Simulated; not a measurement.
Base system: Co (space group Fd-3m, No. 227; a = 6.409 Å; ferromagnetic; a cell from a computed database, its experimental status unchecked).

Computed with PBEsol (PAW, without spin-orbit coupling).

One change was made to it. Results:

The lattice parameter a drops by 2.270 Å, from 6.409 Å to 4.139 Å; the band gap is still zero.

Problem. What was done to the base?
(A) Co → P
(B) Co → H
(C) Co → Rh

Solution. B, Co → H. For comparison, the lattice parameter a in the other runs: Co → P gives 7.017 Å; Co → Rh gives 7.020 Å.

The magnetic state is the one reached from the starting moments; the real material's order can differ, and small cells can't hold many antiferromagnetic ones. No phonon test of stability was made. As relaxed here, H, P and Rh are hypothetical phases, not in the database extracts checked. Spin-polarised in the final run: base; the other runs are not. Rh lies near a magnetic instability that expansion can trigger; it was not tested. Rh has a high density of states at the Fermi level and may be magnetic at this level. This is not the structure that Co has at room temperature and ambient pressure.
